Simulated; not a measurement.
The parent structure is MgSnO3 in the cubic perovskite structure (space group Pm-3m, No. 221; a = 3.9869 Å; a hypothetical phase, not in the database extracts checked).

It is then changed as follows: a hydrostatic pressure of 10 GPa.

Levels (PAW): PBEsol (420 eV, scalar-relativistic without spin-orbit coupling); PBEsol+SOC (420 eV, with spin-orbit coupling).

The geometry is relaxed with PBEsol.

| Property | Result |
|---|---|
| PBEsol smallest direct gap | 2.44 eV |
| PBEsol pressure | 10.00 GPa |
| PBEsol band gap | 1.22 eV |

Question: How does going to PBEsol+SOC change the smallest direct gap, pressure and band gap, and what is the hole mass at that level?

Answer: The smallest direct gap shrinks by 0.01 eV (2.44 eV → 2.43 eV); the hole mass (degenerate bands, along [100]) amounts to 0.79, 2.3 mₑ (at R); the pressure hardly moves (10.00 GPa against 9.96 GPa); the band gap remains 1.22 eV.

Single points use the geometry relaxed with PBEsol. The spin-orbit shifts are approximate. Load acts through the strain it causes; cell and atoms are relaxed under it. Masses are band curvatures over ±0.01 Å⁻¹ around the edge. No phonon test of stability was made. Competing high-pressure phases were not computed. Many cubic perovskites are stable only at high temperature; tilts and polar distortions were not tested.
